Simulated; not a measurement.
## Defect calculation: V_Mo+Re_Mo in bcc Mo

All values below come from PBE, PAW (plane waves to 420 eV). Details: 54-site cell; 4×4×4 shifted k-points; start: the Mo site; Mo 2.74 Å away; no spin–orbit coupling; not converged in cell size; the relaxation kept the symmetry of the starting site; relaxed from one start, so a lower configuration may exist.

Neighbours after relaxation, in Å: of the emptied site: Mo 2.71, Mo 2.71, Mo 2.71, Mo 2.72, Mo 2.73, Mo 2.73, Mo 2.73, Re 2.75 (the shell may go on); of the Re atom: Mo 2.70, Mo 2.71, Mo 2.71, Mo 2.71, Mo 2.73, Mo 2.73, Mo 2.73.

Formation energies E_f are those of the neutral cell. Chemical conditions: host crystal and elements as references (Δμ(Mo) = 0.00 eV, Δμ(Re) = 0.00 eV; Re taken from its element, since no compound that bounds it was computed at this level; only phases computed here count, gases as isolated molecules at 0 K). Reference phases: Mo: bcc Mo, Re: hcp Re.

| charge | moment (μB) | point group | largest move off a lattice site (Å) | E_f, host crystal and elements as references (eV) |
|---|---|---|---|---|
| 0 | not spin-polarised | C3v | 0.04 | 2.93 |

Point groups are those of the whole cell at tolerances of 0.03 and 0.1 Å ("near" where only the looser one holds); none is given for unsettled states.

All states together cost very roughly 50 core-minutes.
